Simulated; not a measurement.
Results of PBEsol (plane waves, PAW) for TiAl3 (I4/mmm, No. 139).

Total energies, extrapolated to zero smearing (they compare only within this program, potentials and cutoff):

| system | energy (eV/atom) |
|---|---|
| TiAl3 (I4/mmm, No. 139), relaxed | -1012.2900 |
| hcp Ti | -2473.8972 |
| fcc Al | -524.5471 |

Question: Work out the enthalpy of formation per atom.

Answer: ΔH_f ≈ ΔE = -1012.2900 − [1 × (-2473.8972) + 3 × (-524.5471)]/4 = -0.405 eV/atom (0 K, no vibrations). The reference value is -0.379 ± 0.01 eV/atom (measured, 298 K, copied from a table, unchecked, not corrected to a static lattice; as tabulated in Wang et al. (2021), doi:10.1038/s41598-021-94550-5), a difference of -0.026 eV/atom.

The PAW data were made under PBE.
